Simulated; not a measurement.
Co on the 1x1 (10-10) surface of wurtzite GaN (cut with top plane Ga + N), one in a 2x1 cell, started at the site 'hollow Ga-Ga-N-N'

Host crystal: wurtzite GaN, with a band gap (PBE, scalar-relativistic without spin-orbit coupling).

Calculation: PBE (plane waves to 420 eV, PAW).

Model: 33-atom slab, 9.3 Å thick at the start under the adsorbate (thin: gaps and levels are the slab's own), 3x4x1 mesh, Fermi-Dirac 0.01 eV, dipole correction, 16 atoms held, the rest relaxed; no symmetry held; spin-polarised, ending with about 1.2 μB a cell, a value that depends on the mesh; orders that need a larger cell were not tried, no spin-orbit, no U, no dispersion correction. The slab shows no gap over 0.04 eV on its mesh. At the end it is bonded to 3 Ga + 2 N. In PBE this state lies 0.06 eV over the lowest of the starts that converged ('hollow Ga').

| Property | Result |
|---|---|
| adsorption energy against an atom of hcp Co, ferromagnetic | 2.43 eV |
| work function of the top face | 3.87 eV |
| change of the step from the bottom to the top vacuum level, against the clean slab | -0.42 eV |
| energy released by relaxation | 1.13 eV |
| height of the binding atom over the mean of the host atoms within 0.3 Å of the top one | 1.206 Å |
| nearest host atoms of the binding atom | N at 1.98 Å, N at 1.98 Å, Ga at 2.47 Å |
| largest move of a host atom | 0.25 Å |
| note | in the relaxation the adsorbate left its starting site by 0.6 Å |
| cost | around 60 core-minutes (rough) |

A negative adsorption energy means that the adsorbate is more stable on the surface than in its reference.
